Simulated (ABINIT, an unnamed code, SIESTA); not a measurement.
Code comparison for CdTe (F-43m, 2 atoms in the cell)

Self-consistent single point.

```
CELL_PARAMETERS angstrom
      0.00000     3.29196     3.29196
      3.29196     0.00000     3.29196
      3.29196     3.29196     0.00000
ATOMIC_POSITIONS crystal
  Cd 0.00000 0.00000 0.00000
  Te 0.25000 0.25000 0.25000
```

Shared settings, as the unnamed code writes them: kpoints.mp_grid.grid = 9 9 9; magnetization.spin_orbit = true; scf.occupations.method = fixed. Potentials and cutoffs stand in the table.

```json
[
 {"code": "SIESTA", "model": "GGA PBE with spin-orbit coupling, numerical atomic orbitals TZP, PseudoDojo PBE fully relativistic norm-conserving potentials (rewritten from UPF to PSML)", "pressure (GPa)": "–", "gap on the mesh (eV)": "0.458", "cutoff": "grid 400 Ry"},
 {"code": "ABINIT", "model": "PBE, spin-orbit coupling, PAW (JTH v2.0 PBE PAW)", "pressure (GPa)": "0.62", "gap on the mesh (eV)": "0.370", "cutoff": "40 Ry"},
 {"code": "unnamed code", "model": "PBE with spin-orbit coupling, default PAW files", "pressure (GPa)": "0.56", "gap on the mesh (eV)": "0.365", "cutoff": "420 eV"}
]
```

A dash marks a value that a program does not give, or that is left out as unsure.

Gaps are read on the mesh.

The spread over the programs that give each value: pressure within 0.06 GPa; gap on the mesh within 0.093 eV.

SIESTA uses small atom-centred bases, whose incompleteness enters pressures, forces and empty levels differently from a plane-wave cutoff. The unnamed code's pressure is given at a fixed set of plane waves, as the other plane-wave codes print theirs; with its correction for the finite basis it is 0.59 GPa.

The starting cell comes from a database of computed structures (which also holds hypothetical and non-ambient phases and stackings), without a prior relaxation at this level. Its lattice was rescaled by a random factor within 2.5 % of one.

Left out of this page: Elk (with a known weakness of the program).

Keys are those of the unnamed code.
